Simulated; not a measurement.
Input:

```xyz
2
Lattice="0.0000 2.4377 2.4377 2.4377 0.0000 2.4377 2.4377 2.4377 0.0000" Properties=species:S:1:pos:R:3 pbc="T T T"
N      0.0000     0.0000     0.0000
Y      2.4377     2.4377     2.4377
```

A single point on YN with a change (P = −2 GPa), its geometry relaxed with PBEsol.

All numbers come from PBEsol (plane waves to 420 eV, PAW, with spin-orbit coupling). Settings: 12×12×12 k-points, 0.05 eV Fermi–Dirac smearing.

Problem. Predict the valence-band top at Γ, hole mass and smallest direct gap.

Solution. 
- Valence-band top at Γ (three highest Kramers pairs, from the VBM): 0.00, 0.00, -0.06 eV
- Hole mass (degenerate bands, along [100]): 0.22, 1.0 mₑ
- Smallest direct gap: 0.44 eV

Some levels are single points on a geometry relaxed with another level. Effective masses come from finite differences of ±0.01 Å⁻¹. Relaxations can't break the symmetry they start with, and stability was not tested. Whether a small gap is open or closed can change with the level of theory.

The program is a quantum-chemistry and plane-wave code.
